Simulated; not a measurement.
# YSi2 (model structure, started from the fluorite type, Fm-3m, No. 225, 3 atoms in the cell): properties by level of theory

```csv
level (code),equilibrium lattice constant a (Å),enthalpy of formation (eV/atom)
PBE,6.600,0.186
PBEsol,6.511,0.151
PBE-D3(BJ),6.511,0.180
```

The program's density-functional and Hartree–Fock values are scalar-relativistic unless marked +SOC, with PAW data made under PBE.

A model structure was made by putting elements into a prototype or built by hand; it is no filed structure, need not be a known phase, and can be a saddle point held by its symmetry.

The program is a first-principles code.
